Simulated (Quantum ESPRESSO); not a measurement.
## Convergence tests of two settings on LuBi (Fm-3m, 2 atoms in the cell)

```
LuBi
1.0
   -3.11748     0.00000     3.11748
    0.00000     3.11748     3.11748
   -3.11748     3.11748     0.00000
Lu Bi
1 1
Direct
  0.50000   0.50000   0.50000
  0.00000   0.00000   0.00000
```

Base method: LDA (PZ), SSSP 1.1.2 efficiency (PBE) pseudopotentials (plane waves; Quantum ESPRESSO).

Base settings: ecutwfc = 50 Ry; ecutrho = 400 Ry; occupations = smearing; smearing = fd; degauss = 0.0073499 Ry; input_dft = pz; potentials = {Lu: Lu.GGA-PBE-paw-v1.0.UPF, Bi: Bi_pbe_v1.uspp.F.UPF}; K_POINTS = automatic 4 4 4 0 0 0; conv_thr = 1e-10 Ry; mixing_beta = 0.7.

**Zone-centre phonons against the cutoff**

In this ladder: ph.x.tr2_ph = 1e-14; ph.x.fildyn = dyn.G; dynmat.x.fildyn = dyn.G; dynmat.x.asr = crystal. Moved along: ecutrho.

The mesh stays at the base's, so the ladder's end is converged at best in this setting alone.

Frequencies are those of the unrelaxed cell, without the LO-TO term of polar crystals.

Only quantities that move along the ladder and can be compared are tabulated.

```csv
ecutwfc,highest zone-centre frequency (cm⁻¹)
25 Ry,100.6
30 Ry,102.8
35 Ry,102.5
50 Ry,106.1
60 Ry,107.6
```

Coarsest ecutwfc that holds the highest zone-centre frequency within 2 cm⁻¹: not settled: the last two steps still differ by 1.4 cm⁻¹, over half the tolerance, so the ladder does not show it.

Two neighbours can agree and both be off: 30 Ry and 35 Ry differ by 0.3 cm⁻¹ in the highest zone-centre frequency, yet both lie about 5 cm⁻¹ from the last step.

**Zone-centre phonons against the SCF threshold**

In this ladder: ph.x.tr2_ph = 1e-14; ph.x.fildyn = dyn.G; dynmat.x.fildyn = dyn.G; dynmat.x.asr = crystal.

The mesh stays at the base's, so the ladder's end is converged at best in this setting alone.

Frequencies are those of the unrelaxed cell, without the LO-TO term of polar crystals.

Only quantities that move along the ladder and can be compared are tabulated.

| conv_thr | highest zone-centre frequency (cm⁻¹) |
|---|---|
| 7.3e-05 Ry | 0.0 |
| 7.3e-07 Ry | 150.6 |
| 7.3e-09 Ry | 105.9 |
| 7.3e-13 Ry | 105.7 |

Coarsest conv_thr that holds the highest zone-centre frequency within 2 cm⁻¹ of the last step, with all finer ones: 7.3e-09 Ry; the step before is off by 45 cm⁻¹. The 0.0 at 7.3e-05 Ry is that of the acoustic modes, which the sum rule sets to zero: the optical modes came out imaginary there, an artefact of the loose threshold and no instability of the crystal.

On the base run: the starting cell comes from a database of computed structures (which also holds hypothetical and non-ambient phases and stackings), without a prior relaxation at this level. Its lattice was rescaled by up to half a per cent. In the base run, with a pressure of about -5 GPa the cell is away from its equilibrium volume at this level. Without a gap this mesh is coarse (it stands for a supercell whose shortest vector is 18 Å).
